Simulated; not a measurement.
Br on several surfaces, at the site that PBE finds strongest, against ½ Br2(g): adsorption energy (eV) by functional, in the program (plane waves, PAW). All structures are PBE's; the other columns are single points with references at the same level. No spin-orbit coupling, Hubbard U or dispersion. The rows are a random draw from the class, without slabs that broke up, higher cuts of a face and adsorbates that left their site.

Host crystals: corundum, with a band gap; monoclinic HfO2, with a band gap; rutile TiO2, with a band gap; wurtzite ZnO, with a band gap (PBE, scalar-relativistic without spin-orbit coupling).

```json
[
 {"system": "wurtzite ZnO (10-10) (cut with O + Zn on top), hollow O-O-Zn-Zn-Zn, 35 Å² an adsorbate", "PBE (eV)": "-0.17", "r2SCAN (eV)": "-0.29"},
 {"system": "rutile TiO2 (110) (cut with O on top), over O at depth 1.2 Å, 39 Å² an adsorbate", "PBE (eV)": "0.97", "r2SCAN (eV)": "0.76"},
 {"system": "monoclinic HfO2 (100) (cut with 2 O on top), top O, 28 Å² an adsorbate", "PBE (eV)": "0.04", "r2SCAN (eV)": "-0.16"},
 {"system": "corundum (0001) (cut with Al on top), hollow Al-O-O-O over O at depth 2.3 Å #2, 20 Å² an adsorbate", "PBE (eV)": "-0.01", "r2SCAN (eV)": "?"},
 {"system": "germanium (100) (p(2x2) alternately buckled dimers), hollow Ge-Ge-Ge-Ge over Ge at depth 3.2 Å, 66 Å² an adsorbate", "PBE (eV)": "-1.53", "r2SCAN (eV)": "-1.57"}
]
```

Question: Fit a straight line y = a·x + b by least squares to the 4 complete rows (x: PBE (eV); y: r2SCAN (eV)).

Answer: the means are x̄ = -0.1725 and ȳ = -0.3150; Σ(x − x̄)² = 3.1933 and Σ(x − x̄)(y − ȳ) = 2.9649, so a = 0.928 and b = ȳ − a·x̄ = -0.155. The largest residual is 0.042.

Question: What does the line predict for the withheld row, corundum (0001) (cut with Al on top), hollow Al-O-O-O over O at depth 2.3 Å #2, 20 Å² an adsorbate, and what did the calculation give?

Answer: the line gives -0.16; the calculation gave 0.01, a miss of 0.17, larger than any residual of the fitted rows.

The program is a first-principles code.
